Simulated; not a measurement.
**The (001) surface of beta Ga2O3 in its 1x1 cell (cut with top plane O, bottom plane O), relaxed from an ideal cut (the real face may reconstruct), outermost plane spacing 1.25 Å in the ideal cut (one of several cuts of this face), with 2 O a cell over the bulk's ratio, from a spin-polarised start**

The numbers are results of PBE (plane waves to 420 eV, PAW), not measurements.

Slab: 22 atoms, Ga8O14, 12.7 Å thick at the start; k 9x4x1, smearing 0.025 eV, dipole-corrected; all atoms relaxed; held to the part of the start's symmetry that mesh and held atoms allow; spin-polarised from one start with parallel moments (other orders not tried), ending with about 4.0 μB a cell; orders that need a larger cell were not tried, no spin-orbit, no U.

```
Item                                                                                                 Result
-------------------------------------------------------------------  --------------------------------------
ionisation potential (bulk valence edge below the top vacuum level)                                 8.21 eV
electron affinity (the ionisation potential less the bulk band gap)                                 6.20 eV
gap of the slab on its k-mesh                                                                       0.40 eV
highest filled level below the top vacuum level                                                     8.20 eV
energy released by relaxation                                                                       0.61 eV
magnetic moment of the cell                                                                         4.00 μB
cost                                                                 about 40 core-minutes (a rough figure)
```
